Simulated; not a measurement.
Response to strain in BAs

Start from BAs in the zinc blende structure (space group F-43m, No. 216).

```yaml
crystal:
  lattice:
    - [0.00000, 2.38386, 2.38386]
    - [2.38386, 0.00000, 2.38386]
    - [2.38386, 2.38386, 0.00000]
  atoms:
    - { symbol: As, position: [0.75000, 0.75000, 0.75000] }
    - { symbol: B, position: [0.00000, 0.00000, 0.00000] }
```

Cartesian axes are those of the cell as printed.

Strains are applied to the cell and any free atomic positions relax; under biaxial strain the out-of-plane vector relaxes too; under stress the whole cell relaxes.

Method: PBEsol (plane waves to 420 eV, PAW, no spin-orbit coupling), earlier PAW set.

```csv
change,gap character,electron mass,volume per atom,smallest direct gap
base,"indirect, Γ → Γ–X (82 % along)","1.1 mₑ along k, 0.21 mₑ across (off the special points)",13.55 Å³,3.25 eV
"biaxial strain +3.43 %, plane normal [001], relaxed out of plane","indirect, Γ → a point between Γ and the zone boundary along the plane normal","0.22 mₑ across (off the special points)",14.23 Å³,2.68 eV
"biaxial strain +3.96 %, plane normal [001], relaxed out of plane","indirect, Γ → a point between Γ and the zone boundary along the plane normal","0.23 mₑ across (off the special points)",14.34 Å³,2.60 eV
"biaxial strain −1.32 %, plane normal [111], relaxed out of plane","indirect, Γ → F–Γ (18 % along)",–,13.23 Å³,3.03 eV
isotropic strain −3.18 %,–,"1.1 mₑ along k, 0.21 mₑ across (off the special points)",12.30 Å³,3.38 eV
isotropic strain +1.55 %,"indirect, Γ → Γ–X (82 % along)","1.1 mₑ along k, 0.22 mₑ across (off the special points)",14.19 Å³,3.19 eV
uniaxial strain ε_yy = +4.77 %,"indirect, Γ → Γ–X (82 % along)","1.0 mₑ along k, 0.22 mₑ across (off the special points)",14.19 Å³,2.95 eV
"uniaxial stress, 1 GPa tension along z","indirect, Γ → Γ–X (82 % along)","1.1 mₑ along k, 0.21 mₑ across (off the special points)",13.58 Å³,3.22 eV
tensor shear ε_yz = −3.68 %,"indirect, Γ → X",–,13.53 Å³,2.37 eV
"uniaxial stress, 5 GPa tension along z","indirect, Γ → Γ–X (82 % along)","1.1 mₑ along k, 0.21 mₑ across (off the special points)",13.71 Å³,3.11 eV
```

Masses are band curvatures over ±0.01 Å⁻¹ around the edge. Along k means along the line from Γ to the band edge. Beyond what the load breaks, stability against distortions was not tested. k-point labels follow each cell's own Brillouin zone.

The program is a first-principles code.
